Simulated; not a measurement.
Start from ScFe$_{2}$ in the cubic Laves (MgCu2 type) structure (space group Fd-3m, No. 227; a = 6.8418 Å; ferromagnetic). Axes: x, y, z lie along the cube axes.

Computed with PBEsol, no spin-orbit coupling.

Perturbation: an isotropic linear strain of +1.94 %, atoms relaxed at fixed cell.

**Question.** Predict the stress tensor and what it implies for the stiffness.

**Answer.** Stress of the strained cell less that of the base (GPa, compression positive):
```
   -7.7     0.0     0.0
    0.0    -7.7     0.0
    0.0     0.0    -7.7
```

Then B = −ΔP/(ΔV/V₀) with ΔV/V₀ = 0.0593 gives secant stiffness values (nonlinear terms included at this strain): B ≈ 131 GPa.

As a check, the harmonic strain energy −½ V₀ Δσ:ε is 19 meV/atom; the computed energy rise is 20 meV/atom.

The magnetic state is the one reached from the starting moments; the real material's order can differ, and small cells can't hold many antiferromagnetic ones. Stability against distortions was not tested.
